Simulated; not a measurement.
```
CELL_PARAMETERS angstrom
      4.05084     0.00000     0.00000
     -2.02542     3.50813     0.00000
      0.00000     0.00000    31.91192
ATOMIC_POSITIONS crystal
  Al 0.00000 0.00000 0.99819
  As 0.00000 0.00000 0.07600
  Al 0.33333 0.66667 0.10196
  As 0.33333 0.66667 0.17967
  Al 0.66667 0.33333 0.20562
  As 0.66667 0.33333 0.28339
  Al 0.00000 0.00000 0.30922
  As 0.00000 0.00000 0.38643
  In 0.33333 0.66667 0.42050
  As 0.33333 0.66667 0.50339
  In 0.66667 0.33333 0.53755
  As 0.66667 0.33333 0.62051
  In 0.00000 0.00000 0.65478
  As 0.00000 0.00000 0.73772
  In 0.33333 0.66667 0.77196
  As 0.33333 0.66667 0.85485
  In 0.66667 0.33333 0.88905
  As 0.66667 0.33333 0.97253
```

Levels used, each named beside its values: PBE (plane waves to 420 eV, PAW); HSE06 (plane waves to 420 eV, PAW); HSE06 with spin-orbit coupling (plane waves to 420 eV, PAW). Geometries and values that name no level are of the first. Values not marked SOC have no spin–orbit coupling; PBE gaps are too small against experiment. Its k-point mesh 9×9×1, Fermi–Dirac width 0.01 eV. HSE06 ran on meshes of its own (6×6×1); its edges and gaps are taken over the mesh and over extra points off it, mostly where PBE has its edges.

Question: This cell holds two materials in layers. Name them, and give its gap.

Answer: A (111) superlattice of 4 double layers of AlAs and 5 of InAs (both in the zinc blende type), in-plane lattice that of AlAs; the cell holds Al4As9In5.
strain of bulk InAs held on this lattice, in plane and along the normal: -7.40 %, then +4.67 %
PBE gap of the superlattice over the mesh and listed points off it: under 0.05 eV
HSE06 gap of the superlattice over the mesh and listed points off it: 0.52 eV
HSE06+SOC gap of the superlattice over the mesh and listed points off it: 0.39 eV
